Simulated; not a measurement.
# MgS: element substitutions

Consider MgS in the rock salt structure (space group Fm-3m, No. 225; a = 5.2297 Å).

Each row replaces one element on all its sites; cell and atoms are relaxed.

The values are results of an electronic-structure code, PBE, PAW, cutoff 420 eV, without spin-orbit coupling, not measurements.

| change | lattice parameter a | band gap |
|---|---|---|
| base | 9.883 bohr | 2.76 eV |
| S → Mo | 10.016 bohr | zero |
| S → Se | 10.409 bohr | 1.77 eV |
| S → Cl | 11.114 bohr | zero |

Stability against distortions was not tested. As relaxed here, MgMo and MgCl are hypothetical phases, not in the database extracts checked. The final runs are not spin-polarised. An odd electron count without spin: MgCl. MgMo has a high density of states at the Fermi level and may be magnetic at this level.
